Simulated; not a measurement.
# HgF (I4/mmm, No. 139; cell taken from a computed entry): smallest direct gap on the k points sampled by level of theory

No measured value is used here.

Unless a cell is named, each level is at its own relaxed cell (LDA 17.02, r²SCAN+rVV10 17.78 Å³/atom).

Put these levels in order of the smallest direct gap on the k points sampled that they give for HgF (I4/mmm, No. 139; cell taken from a computed entry), smallest first: LDA, PBE0, r²SCAN+rVV10.

LDA (2.65 eV), r²SCAN+rVV10 (2.87 eV), PBE0 (4.44 eV)

At these levels the smallest gap is indirect and lower: r²SCAN+rVV10 1.56, PBE0 3.07, LDA 1.32 eV. Computed values are for a static lattice. Levels without +SOC have no spin–orbit coupling; where heavier elements are present it shifts gaps, mostly down, and can invert bands.  Values are at the level's own equilibrium cell; PBE0 at the PBEsol cell. Cutoffs and k meshes differ between the levels. The program's density-functional and Hartree–Fock values are scalar-relativistic unless marked +SOC, with PAW data made under PBE.
